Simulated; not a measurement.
The cell is made up: elements placed on another compound's structure type, so the phase may be hypothetical.

By PBEsol, the system below comes out a metal.

Consider the following.

```
IrNiN2
1.0
    2.99350     0.00000     0.00000
    1.49675     2.59232    -0.00001
    0.00000     1.72816     5.78778
Ir Ni N
1 1 2
Direct
  0.50000   0.00000   0.50000
  0.00000   0.00000   0.00000
  0.89679   0.20642   0.69035
  0.10321   0.79358   0.30965
```

Space group of this cell: R-3m. The cell was relaxed by PBE-D3(BJ); by PBEsol its mean pressure is -3.5 GPa.

Signs of the converged moments (0: under 0.4 μB), in the order of the atoms: 0 0 0 0.

The current flows along the normal of the first two printed cell vectors. No spin-orbit coupling; the value is a mean over 0.1 eV about the Fermi level. The run is spin-polarised; it started with a moment on Ni and converged to a non-magnetic state, which was not compared with magnetic orders.

**Question.** Predict the ballistic conductance per area from PBEsol run with an electronic-structure code.

**Answer.** 1.3 × 10¹⁵ S/m² for both spins.
